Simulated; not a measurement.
Base system: Au in the fcc (Cu type) structure (space group Fm-3m, No. 225; a = 4.157 Å).

The other end (x = 1) is Cu in the fcc (Cu type) structure (space group Fm-3m, No. 225): 11.96 Å³/atom, gap zero.

Level of theory: PBE (plane waves to 420 eV, PAW, no spin-orbit coupling).

Before the change:

The shortest interatomic distance is 2.940 Å.

The change: Cu replaces 50.0 % of the Au, ordered in a cell of 4 atoms (starting symmetry I4_1/amd) and fully relaxed.

Starting cell:

```yaml
crystal:
  lattice:
    - [0.00000, -3.91122, 0.00000]
    - [0.00000, 0.00000, -3.91122]
    - [3.91122, 1.95561, 1.95561]
  atoms:
    - { symbol: Cu, position: [0.00000, 0.00000, 0.00000] }
    - { symbol: Au, position: [0.50000, 0.50000, 0.00000] }
    - { symbol: Au, position: [0.75000, 0.25000, 0.50000] }
    - { symbol: Cu, position: [0.25000, 0.75000, 0.50000] }
```

Q: What does the calculation give for the shortest interatomic distance and mixing energy after the change?

A: The shortest interatomic distance decreases by 0.216 Å (2.940 Å → 2.724 Å); the mixing energy amounts to -0.03 eV/atom (to 0.01 eV only: unlike meshes or grids).

Each cell is one ordered arrangement of few atoms, which overstates ordering effects compared with a random alloy. Whether these cells are dynamically stable was not tested. All final runs are without spin polarisation.

The program is a code for electronic structure.
